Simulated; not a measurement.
## Pressure series in HgO

Base system: HgO (space group P3_121, No. 152; a = 3.8105 Å, c = 9.0144 Å; a cell from a computed database, its experimental status unchecked; made of chains).

Cell and atoms are relaxed at each pressure.

Levels (PAW, earlier PAW set): PBE (420 eV, no SOC); PBEsol (420 eV, spin-orbit coupling left out).

The base cell above is that of PBE; each level relaxes its own structures.

```json
[
 {"case": "pressure −1 GPa", "lattice parameter a, PBE": "3.995 Å", "lattice parameter a, PBEsol": "___"},
 {"case": "pressure 0.3 GPa", "lattice parameter a, PBE": "3.783 Å", "lattice parameter a, PBEsol": "___"},
 {"case": "pressure 0.7 GPa", "lattice parameter a, PBE": "3.750 Å", "lattice parameter a, PBEsol": "3.586 Å"},
 {"case": "pressure 1.5 GPa", "lattice parameter a, PBE": "3.700 Å", "lattice parameter a, PBEsol": "3.559 Å"},
 {"case": "pressure 3 GPa", "lattice parameter a, PBE": "3.633 Å", "lattice parameter a, PBEsol": "___"},
 {"case": "pressure 5 GPa", "lattice parameter a, PBE": "3.571 Å", "lattice parameter a, PBEsol": "3.475 Å"},
 {"case": "pressure 7.5 GPa", "lattice parameter a, PBE": "3.514 Å", "lattice parameter a, PBEsol": "3.433 Å"},
 {"case": "pressure 10 GPa", "lattice parameter a, PBE": "3.470 Å", "lattice parameter a, PBEsol": "___"}
]
```

Q: Some entries are withheld; estimate them.

A: 
- pressure −1 GPa, lattice parameter a, PBEsol: 3.668 Å
- pressure 0.3 GPa, lattice parameter a, PBEsol: 3.602 Å
- pressure 3 GPa, lattice parameter a, PBEsol: 3.518 Å
- pressure 10 GPa, lattice parameter a, PBEsol: 3.398 Å

PBE lies above PBEsol in every row, by 0.072 Å to 0.326 Å. They put the cases in the same order.

Load acts through the strain it causes; cell and atoms are relaxed under it. Stability against distortions was not tested. Competing high-pressure phases were not computed. No dispersion term is included, though the crystal is made of layers, chains or molecules, so its spacings can come out too wide.
